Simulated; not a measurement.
Start from SrTe in the rock salt structure (space group Fm-3m, No. 225; a = 6.719 Å). Axes: x, y, z lie along the cube axes.

Level of theory: PBE (PAW; 420 eV plane waves; no SOC).

Base values:

- Valence-band top at Γ = 0.00, 0.00, 0.00 eV

The change: compressive biaxial strain of 2.50 % in the plane normal to [001], as in epitaxy on a mismatched substrate; the out-of-plane cell vector and the atoms relax.

Estimate the effect on the out-of-plane strain, valence-band top at Γ and energy relative to the base.

The out-of-plane strain comes out as +0.74 %; the valence-band top at Γ (three highest levels, from the VBM) becomes 0.00, 0.00, -0.04 eV (base: 0.00, 0.00, 0.00 eV); the energy rises by 13 meV/atom.

Spin-orbit coupling, missing from the scalar runs, can matter with Te. The levels and masses belong to the bands next to the band gap. No phonon test of stability was made.
